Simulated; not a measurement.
## SiH3 on Cu(111)

Surface: Cu(111), 3x3 cell, 3 layers, lowest layer fixed; cell 7.6 x 7.6 Å at 60°; about 4 Å thick over the host's atoms, 9 atoms held. Computed with PBE-D3(BJ) (plane waves to 420 eV, PAW). Sampling: 4x4x1 k points. The slab states were run without spin polarisation. No Hubbard U. Slab thickness, cell and mesh are as stated and are not converged limits. Electronic energies at 0 K: ends relaxed, saddle points by climbing-image NEB or a search from the band's top, no zero-point energy. The program's default check of the saddle order raised no doubt, which doesn't prove first order. The ends were relaxed from one prepared geometry each.

```tsv
step	adsorption (eV)	barrier (eV)	reaction energy (eV)	product desorption (eV)	outcome
SiH3 dissociates at its Si-H bond, H on Cu and Si on Cu (ending with Cu(15)-H(a1), Cu(18)-Si(a0), Cu(21)-H(a1), Cu(24)-H(a1))	-2.54	0.34	0.10	-	single barrier
the adsorbed fragment of SiH3 loses a further H (ending with Cu(9)-H(a2), Cu(15)-Si(a0), Cu(18)-H(a2), Cu(24)-H(a2)), starting from the product of an earlier step (SiH3 dissociates at its Si-H bond, H on Cu and Si on Cu (to a Cu site 2.5 Å from the first))	-	-	-0.11	-	the path is no single step: it dips on the way, to -0.05 eV against the start (images of the band, not relaxed states; only the highest image climbs, so other tops are lower bounds), and its highest point lies 0.11 eV over the start, 0.16 eV over the lowest state before it and 0.22 eV over the lowest state after it; reaction energy between the relaxed ends -0.11 eV (the top comes from a saddle search, the energies along the path from an unfinished band)
the adsorbed fragment of SiH3 loses a further H (ending with Cu(3)-H(a2), Cu(6)-H(a2), Cu(21)-Si(a0), Cu(24)-H(a2)), starting from the product of an earlier step (SiH3 dissociates at its Si-H bond, H on Cu and Si on Cu (to a Cu site 2.5 Å from the first))	-	-	-0.11	-	the path is no single step: it dips on the way, to -0.06 eV against the start (images of the band, not relaxed states; only the highest image climbs, so other tops are lower bounds), and its highest point lies 0.11 eV over the start, 0.18 eV over the lowest state before it and 0.22 eV over the lowest state after it; reaction energy between the relaxed ends -0.11 eV
```

Negative energies mean that energy is released. Adsorption energies are against the free molecule and the surface state that the step starts from.

Tried once and not found as planned:
- the adsorbed H takes a H ligand off the fragment of SiH3 and the pair desorbs (ending with H(a1)-H(a2)): a bond had already stretched, broken or formed ahead of the step.
